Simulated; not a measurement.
## PtS: stress against strain

PtS (P4_2/mmc, 18.318 Å³/atom and stress up to 0.01 GPa in the relaxed cell, c along z) under a strain ε along a (axis x), the other axes held. PBEsol in a plane-wave DFT program (PAW, default set), 420 eV, 10×10×6 Γ-centred mesh, Fermi-Dirac smearing 0.05 eV; ions are relaxed, or left where forces stay under 0.02 eV/Å, within the symmetry of each cell. Stress is positive for a compressed cell.

Here s stands for strain and y for stress xx.

| strain (%) | stress xx (GPa) |
|---|---|
| -3.00 | ? |
| -1.20 | 2.58 |
| -0.60 | 1.27 |
| 0.00 | -0.01 |
| 0.60 | -1.26 |
| 1.20 | -2.47 |

### Question
Fit y against s with a straight line, and predict the withheld value at s = -3.00.

### Answer
Means: s 0, y 0.022. About the means, the sum of products is -7.5780 and the sum of squares of s is 3.6000; the slope is their ratio. Least squares gives y = 0.022 - 2.1050·s. Residuals (row less fit): 0.032, -0.015, -0.032, -0.019, 0.034; standard error 0.036 (degrees of freedom: 3). The slope gives the elastic constant C11 = 210 ± 2 GPa (± standard error of the fit, which holds the terms cut off). At the withheld row, y = 0.022 - 2.1050 × (-3.0) = 6.337 GPa. The calculation gives 6.71 GPa, 0.373 GPa above the prediction (4.1 % of the range of y in the table). The row lies outside the fitted rows, so this is an extrapolation. From the scatter of the fitted rows alone, a prediction at this place has a standard error of 0.068 GPa, so the miss is 5.5 times that.

A polynomial of degree 2 through the 10 other runs of the series gives 6.70 there, so most of the miss is curvature that the fit leaves out. The start is a measured cell from the literature; how it stands against other phases or cation orders wasn't checked. Spin-orbit coupling is left out, which can shift these values for the heavy elements here. Rows are the converged runs of the series near zero and its far end; series whose fitted rows scatter by over a few per cent of the range, as at a crossing or softening among them, aren't shown in this form, nor equations of state whose B0' disagrees with the runs' pressures. Most that stay on the fit to the last digits aren't either.
